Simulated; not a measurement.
How the smallest direct gap on the k points sampled of ZnIn2O4 (model structure, started from the spinel type, Fd-3m, No. 227, 14 atoms in the cell) moves with the method

No measured value is used here.

| level (code) | value (eV) |
|---|---|
| LDA | 1.26 |
| PBEsol | 1.28 |
| r²SCAN | 1.93 |
| dielectric-dependent PBEsol hybrid | 3.16 |
| HSE06 | 2.97 |
| PBE0 | 3.66 |

Computed values are for a static lattice. Levels without +SOC have no spin–orbit coupling; where heavier elements are present it shifts gaps, mostly down, and can invert bands.  The dielectric-dependent PBEsol hybrid took an exact-exchange fraction of 0.208 (1/ε∞ as computed). Values are at the PBEsol cell. Cutoffs and k meshes differ between the levels. The program's density-functional and Hartree–Fock values are scalar-relativistic unless marked +SOC, with PAW data made under PBE.

A model structure was made by putting elements into a prototype or built by hand; it is no filed structure, need not be a known phase, and can be a saddle point held by its symmetry.

The program is a code for electronic structure.
